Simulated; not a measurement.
Sensitivity of a calculation on LaAlO3 (R-3c, 10 atoms in the cell) to its settings

```
LaAlO3
1.0
    2.64707     1.52829     4.30828
   -2.64707     1.52829     4.30828
    0.00000    -3.05658     4.30828
La Al O
2 2 6
Direct
  0.25000   0.25000   0.25000
  0.75000   0.75000   0.75000
  0.00000   0.00000   0.00000
  0.50000   0.50000   0.50000
  0.78173   0.25000   0.71827
  0.21827   0.75000   0.28173
  0.71827   0.78173   0.25000
  0.28173   0.21827   0.75000
  0.25000   0.71827   0.78173
  0.75000   0.28173   0.21827
```

Base run A: the program with HSE06, PAW files made with PBE, self-consistent single point.

Its settings: basis.ecutwfc = 420 eV; kpoints.mp_grid.grid = 4 4 4; hamiltonian.xc = hse06; hamiltonian.pseudopotentials = {kind: paw} (the program's default PAW files); scf.occupations.method = fermi_dirac; scf.occupations.width = 0.05 eV.

The starting cell comes from a database of computed structures (which also holds hypothetical and non-ambient phases and stackings), without a prior relaxation at this level. Its lattice was rescaled by a random factor within 2.5 % of one. In the base run, with a pressure of about 8 GPa the cell is away from its equilibrium volume at this level. The program's pressure includes its estimate of the finite-basis (Pulay) stress.

ΔF is the free energy per atom less that of run A. A dash stands where there is no value to compare (another energy zero or no entropy term, no result, no spin, no clean gap, or a mesh too coarse for one). Absolute energies have different zeros for different potentials, functionals, Hubbard and dispersion terms and are not compared across them.

Runs D sample the zone with one or two k-points, far too few for so small a cell.

```json
[
 {"run": "A", "change": "base", "ΔF (meV/atom)": "0.00", "pressure (GPa)": "7.73", "largest force (eV/Å)": "0.031", "gap on the mesh (eV)": "5.472", "k-points": "13"},
 {"run": "B", "change": "hamiltonian.xc: hse06 → pbe [PBE]", "ΔF (meV/atom)": "–", "pressure (GPa)": "13.60", "largest force (eV/Å)": "0.028", "gap on the mesh (eV)": "4.010", "k-points": "13"},
 {"run": "C", "change": "hamiltonian.xc: hse06 → pbe0 [PBE0]", "ΔF (meV/atom)": "–", "pressure (GPa)": "7.90", "largest force (eV/Å)": "0.037", "gap on the mesh (eV)": "6.224", "k-points": "13"},
 {"run": "D", "change": "kpoints.mp_grid.grid: 4 4 4 → 2 2 2; kpoints.mp_grid.shift: default → 0.5 0.5 0.5", "ΔF (meV/atom)": "-1.92", "pressure (GPa)": "7.69", "largest force (eV/Å)": "0.023", "gap on the mesh (eV)": "6.398", "k-points": "2"},
 {"run": "E", "change": "scf.convergence.dr2_threshold: default (1e-07 eV) → 1e-10 eV", "ΔF (meV/atom)": "0.00", "pressure (GPa)": "7.73", "largest force (eV/Å)": "0.031", "gap on the mesh (eV)": "5.472", "k-points": "13"},
 {"run": "F", "change": "scf.mixing.preconditioner: default (the program chose none) → kerker; scf.mixing.q_tf: default → 1.5", "ΔF (meV/atom)": "0.00", "pressure (GPa)": "7.73", "largest force (eV/Å)": "0.031", "gap on the mesh (eV)": "5.472", "k-points": "13"},
 {"run": "G", "change": "scf.self_checks: default → high", "ΔF (meV/atom)": "0.00", "pressure (GPa)": "7.73", "largest force (eV/Å)": "0.031", "gap on the mesh (eV)": "5.472", "k-points": "13"},
 {"run": "H", "change": "scf.mixing.algorithm: default (the program chose MSR1) → broyden; scf.mixing.beta: default → 0.3", "ΔF (meV/atom)": "0.00", "pressure (GPa)": "7.73", "largest force (eV/Å)": "0.031", "gap on the mesh (eV)": "5.472", "k-points": "13"}
]
```

Run C against A: The pressure goes from 7.73 to 7.90 GPa, the largest force goes from 0.031 to 0.037 eV/Å and the gap on the mesh goes from 5.472 to 6.224 eV.

Run B against A: The pressure goes from 7.73 to 13.60 GPa, the largest force hardly changes (0.031 to 0.028 eV/Å) and the gap on the mesh goes from 5.472 to 4.010 eV.

Keys are those of the program.
